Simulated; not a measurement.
Start from Mg$_{2}$Sn (space group Fm-3m, No. 225; a = 6.7471 Å; relaxed with 0.1 eV smearing). Axes: x, y, z lie along the cube axes.

Structures relaxed with Kohn–Sham DFT with the PBEsol functional, run with PAW and 420 eV plane waves, spin-orbit coupling left out.

Base:

Simulated powder pattern, Cu Kα1, λ = 1.54056 Å (kinematic, ideal powder, no thermal factors, no anomalous dispersion; the 14 strongest lines at most, above 2 %, up to 2θ = 90°):

| 2θ (°) | I/Imax (%) | hkl |
|---|---|---|
| 22.81 | 100 | (111) |
| 26.40 | 16 | (200) |
| 37.68 | 83 | (220) |
| 44.50 | 50 | (311) |
| 46.59 | 4.7 | (222) |
| 54.34 | 14 | (400) |
| 59.69 | 21 | (331) |
| 61.40 | 6.2 | (420) |
| 68.01 | 28 | (422) |
| 72.77 | 15 | (511) |
| 80.45 | 8.5 | (440) |
| 84.97 | 15 | (531) |
| 86.47 | 3.3 | (600) |

Modification: biaxial strain +0.79 %, plane normal [001], relaxed out of plane (Cartesian); in-plane vectors clamped, the third vector and the atoms free.

After the change:

Simulated powder pattern, Cu Kα1, λ = 1.54056 Å (kinematic, ideal powder, no thermal factors, no anomalous dispersion; the 14 strongest lines at most, above 2 %, up to 2θ = 90°):

| 2θ (°) | d (Å) | I/Imax (%) | hkl |
|---|---|---|---|
| 22.73 | 3.908 | 100 | (111) |
| 26.19 | 3.400 | 11 | (200) |
| 26.55 | 3.354 | 5.4 | (002) |
| 37.37 | 2.404 | 28 | (220) |
| 37.64 | 2.388 | 55 | (202) |
| 44.19 | 2.048 | 34 | (311) |
| 44.66 | 2.027 | 16 | (113) |
| 53.88 | 1.700 | 9.6 | (400) |
| 59.22 | 1.559 | 7.0 | (331) |
| 59.60 | 1.550 | 14 | (313) |
| 67.59 | 1.385 | 19 | (422) |
| 68.11 | 1.375 | 9.1 | (224) |
| 72.15 | 1.308 | 7.6 | (511) |
| 80.36 | 1.194 | 5.6 | (404) |

The indices refer to the base's conventional cell; one index is shown for lines that coincide. The space group is now I4/mmm (No. 139).

Stability against distortions was not tested.
